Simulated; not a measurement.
Base system: Li2S in the anti-fluorite structure (space group Fm-3m, No. 225; a = 5.706 Å). Axes: x, y, z lie along the cube axes.

Calculations: PBE, no spin-orbit coupling.

The change: the cell is stretched by 3.00 % along z with no lateral relaxation; the atoms relax in the strained cell.

Predict the stress tensor and what it implies for the stiffness.

Stress of the strained cell less that of the base (GPa, compression positive):
```
  -0.50    0.00    0.00
   0.00   -0.50    0.00
   0.00    0.00   -2.43
```

Then −Δσ_ii/ε with ε = 0.0300 gives secant stiffness values (nonlinear terms included at this strain): C33 ≈ 81 GPa, C13 ≈ 17 GPa and C23 ≈ 17 GPa.

No phonon test of stability was made.
